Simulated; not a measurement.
We consider LaBr₃ (P6₃/m, No. 176), described by r²SCAN+SOC (plane waves, PAW).

Numerical settings: plane-wave cutoff 560 eV, 6×6×8 k mesh (along the axes of the cell as run), Fermi–Dirac smearing 0.01 eV, PAW data made under PBE.

Computed at the level's own relaxed cell.

Question: What does this level give for the lattice parameter a, smallest direct gap on the k points sampled and lattice parameter c?

Answer: 
lattice parameter a: 8.074 Å
smallest direct gap on the k points sampled: 3.34 eV
lattice parameter c: 4.513 Å

Note: the bulk modulus comes from volumes at which shape and atoms were relaxed.

The computed numbers hold no vibrational or temperature effects.

Cost on a shared machine: roughly 4 core-hours.

The program is an electronic-structure code.
